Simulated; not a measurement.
A working input for the (100) slab of CsI (cut from a parent of space group no. 221; 4 atoms in the cell) (DFT, LDA (PW92), plane waves, PAW files made with PBE):

Input:
```yaml
# CsI
crystal:
  lattice:
    - [4.738454, 0.000000, 0.000000]
    - [0.000000, 4.738454, 0.000000]
    - [0.000000, 0.000000, 18.997800]
  atoms:
    - { symbol: Cs, position: [0.000000, 0.000000, 0.438609] }
    - { symbol: Cs, position: [0.000000, 0.000000, 0.684174] }
    - { symbol: I, position: [0.500000, 0.500000, 0.315826] }
    - { symbol: I, position: [0.500000, 0.500000, 0.561391] }
kpoints:
  mp_grid: { grid: [5, 5, 1] }
hamiltonian:
  xc: lda
  pseudopotentials: { paw: { folder: ./paw }, kind: paw }
scf:
  occupations: { method: cold, width: 0.1 }
output:
  forces: true
  eigenvalues: true
  stress: true
```

The run converged in 16 iterations: free energy E − TS (on the zero of these files) -25725.8960 eV; Fermi level (on the code's own zero) 0.27 eV; pressure averaged over the cell with its vacuum -1.01 GPa; largest force (vector length) 0.739 eV/Å. Each of these slips is then made, one at a time:

(1)
```diff
-  occupations: { method: cold, width: 0.1 }
+  occupations: { method: fixed }
```

(2)
```diff
+  convergence: { dr2_threshold: 1.0e-01 eV }
```

(3)
```diff
-    - { symbol: Cs, position: [0.000000, 0.000000, 0.438609] }
-    - { symbol: Cs, position: [0.000000, 0.000000, 0.684174] }
-    - { symbol: I, position: [0.500000, 0.500000, 0.315826] }
-    - { symbol: I, position: [0.500000, 0.500000, 0.561391] }
+    - { symbol: Cs, position: [0.000000, 0.000000, 8.332606] }
+    - { symbol: Cs, position: [0.000000, 0.000000, 12.997801] }
+    - { symbol: I, position: [2.369227, 2.369227, 5.999999] }
+    - { symbol: I, position: [2.369227, 2.369227, 10.665194] }
```

**Question.** How does each altered input end?

**Answer.** 
(1) Fixed (insulator-type) occupations in a slab whose bands overlap. Bulk CsI is an insulator, but this cut is polar, with a Cs face and an I face, and has no gap. The run ended unconverged after 100 iterations.
```
did not converge after 100 iterations: dr2 = 5.94e-1 (threshold 1.00e-7), under the density mixer `msr1`, which `scf.mixing.algorithm: auto` chose by the deck's other keys (type `scf.mixing.algorithm: msr1` to keep it); at k-index 0, counted from 0 in this SCF's own list of k-points, the highest band that the last eigensolve's fill by count filled, [...]
```

(2) A convergence threshold that is too loose. The run converged in 10 iterations, and against the sound input the free energy hardly moves (within 1 meV/atom) and the largest force moves little (0.739 to 0.745 eV/Å).

(3) Fractional and Cartesian coordinates mixed up. The run converged in 28 iterations without an error; against the sound input the free energy rises by 1.51 eV/atom and the largest force goes from 0.739 to 11.07 eV/Å.

The starting cell comes from a database of computed structures (which also holds hypothetical and non-ambient phases and stackings), without a prior relaxation at this level. The slab is cut from that crystal, and its faces are unrelaxed. Its lattice was rescaled in the plane by a random factor within 2.5 % of one. Spin polarisation is off, though cut faces can carry moments; the slab shows no gap. The two faces of this cut differ, and no dipole correction was used.

Left out of this page: 3 runs of the series outside the window shown, repeating another row's setting, or not comparable; 1 run of the series stopped by limits of time or memory.
